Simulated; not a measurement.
Surface energy of the Fe(100) slab, the mean of its two faces: levels of theory

Consider the surface energy of the Fe(100) slab, the mean of its two faces. Reaction: 11 Fe (bcc) → cell A.

A: a slab of Fe (bcc, Im-3m) cut along (100), 11 atoms, square cell of 2.83 Å (8.0 Å²), symmetry P4/mmm within 0.02 Å, 14.2 Å thick under 16 Å of vacuum, in-plane vectors held at the crystal's; planes from bottom to top: Fe × 11; all atoms within 0.5 Å of the crystal's sites, in a cell too small to show a reconstruction; spin state with PBE: parallel moments, net moment 26.1 μB a cell.

Method: PAW, neutral cells at 0 K with nuclei at rest, on structures from PBE. The program runs with its default PAW set. Other levels take these structures. The lattices are those relaxed with PBE, so at other levels the solids can be strained, which adds to the spread. A dispersion term (D3(BJ), or D4 for r2SCAN) was computed beside these levels and is taken off wherever the name lacks it. No search over spin orders was made beyond those shown.

| Functional | value (J/m²) |
|---|---|
| PBE | 2.59 |
| PBEsol | … |
| RPBE | 2.22 |

Task: What belongs in the gaps?

Result: 
- PBEsol, value (J/m²): 3.05

The levels shown span 0.83 J/m², from RPBE (2.22) to PBEsol (3.05).
